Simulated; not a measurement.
Take GaP in the zinc blende structure (space group F-43m, No. 216; a = 5.438 Å) as the base.

Levels (PAW): PBEsol (420 eV, no spin-orbit coupling); HSE06 (420 eV, no spin-orbit coupling).

Its gap is 1.45 eV with PBEsol and 2.24 eV with HSE06.

The change: a fraction x = 0.75 of the Ga sites is given to In, ordered in a cell of 8 atoms (starting symmetry P-43m) and fully relaxed.

With PBEsol the gap becomes 0.77 eV.

Problem. If the HSE06 correction stayed the same, what would the HSE06 gap be, and what does the HSE06 run give?

Solution. A rigid correction of +0.79 eV gives 1.56 eV. The HSE06 run gives 1.66 eV, so the correction itself changes by +0.10 eV.

Single points use the geometry relaxed with PBEsol. HSE06 was sampled on its mesh, a few special points and the semilocal edge points, so its gap is an upper bound. These are small ordered cells, not random alloys; other orderings at the same x differ. No phonon test of stability was made.
